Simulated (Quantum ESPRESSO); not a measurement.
Worked example: self-consistent single point of Nb₃Sb (Pm-3n, 8 atoms in the cell) in Quantum ESPRESSO.

Method: PBEsol, PseudoDojo standard norm-conserving (PBESOL) pseudopotentials (plane waves; Quantum ESPRESSO).

```xyz
8
Lattice="5.3025 0.0000 0.0000 0.0000 5.3025 0.0000 0.0000 0.0000 5.3025" Properties=species:S:1:pos:R:3 pbc="T T T"
Nb     1.3256     0.0000     2.6512
Nb     3.9769     0.0000     2.6512
Nb     2.6512     3.9769     0.0000
Nb     2.6512     1.3256     0.0000
Nb     0.0000     2.6512     3.9769
Nb     0.0000     2.6512     1.3256
Sb     0.0000     0.0000     0.0000
Sb     2.6512     2.6512     2.6512
```

Reference input (self-consistent single point, DFT, PBEsol, plane waves, PseudoDojo standard norm-conserving (PBESOL) pseudopotentials): ecutwfc = 85 Ry; occupations = smearing; smearing = fermi-dirac; degauss = 0.0036749 Ry; potentials = {Nb: Nb.upf, Sb: Sb.upf}; K_POINTS = automatic 4 4 4 0 0 0; conv_thr = 1e-09 Ry; mixing_beta = 0.7. This run's input differs from it in these lines:

```diff
@@ -17,2 +17,3 @@
  degauss = 0.0036749,
+ nbnd = 56,
 /
```

Output, abridged:

```
     Self-consistent Calculation

     iteration #  1     ecut=    85.00 Ry     beta= 0.70

     Threshold (ethr) on eigenvalues was too large:
     Diagonalizing with lowered threshold

     total energy              =   -1110.13218388 Ry
     estimated scf accuracy    <       0.55959357 Ry

     iteration #  2     ecut=    85.00 Ry     beta= 0.70

     total energy              =   -1110.25054252 Ry
     estimated scf accuracy    <       0.05003490 Ry

     iteration #  3     ecut=    85.00 Ry     beta= 0.70

     total energy              =   -1110.26343732 Ry
     estimated scf accuracy    <       0.00231812 Ry

   [... 3 blocks of this kind left out ...]

     iteration #  7     ecut=    85.00 Ry     beta= 0.70

     total energy              =   -1110.26494335 Ry
     estimated scf accuracy    <       0.00000002 Ry

     iteration #  8     ecut=    85.00 Ry     beta= 0.70
     End of self-consistent calculation

     the Fermi energy is    17.7203 ev

!    total energy              =   -1110.26494336 Ry
     estimated scf accuracy    <          7.6E-10 Ry
     smearing contrib. (-TS)   =      -0.00147738 Ry
     internal energy E=F+TS    =   -1110.26346598 Ry

     convergence has been achieved in   8 iterations

     Forces acting on atoms (cartesian axes, Ry/au):

     atom    1 type  1   force =    -0.00000000    0.00000000    0.00000000
   [... zero for the other atoms too ...]

     Total force =     0.000000     Total SCF correction =     0.000000

          total   stress  (Ry/bohr**3)                   (kbar)     P=      -65.41
  -0.00044465   0.00000000   0.00000000          -65.41        0.00        0.00
   0.00000000  -0.00044465   0.00000000            0.00      -65.41        0.00
   0.00000000   0.00000000  -0.00044465            0.00        0.00      -65.41

   JOB DONE.
```

The run converged in 8 iterations. Against the reference run, which takes 65 bands by default for the 108 electrons, the free energy rises by 1.3 meV/atom and the pressure moves little (-6.49 to -6.54 GPa). The rise is an artefact of too few bands: in this metal, 56 bands leave out states that should be partly occupied, and SCF convergence doesn't reveal it. The full log also holds: “c_bands:  1 eigenvalues not converged”.

The starting cell comes from a database of computed structures (which also holds hypothetical and non-ambient phases and stackings), without a prior relaxation at this level. Spin-orbit coupling is off. Spin polarisation is off. With a pressure of about -7 GPa the cell is away from its equilibrium volume at this level.

Cost on one core of a shared machine: roughly 2 min.
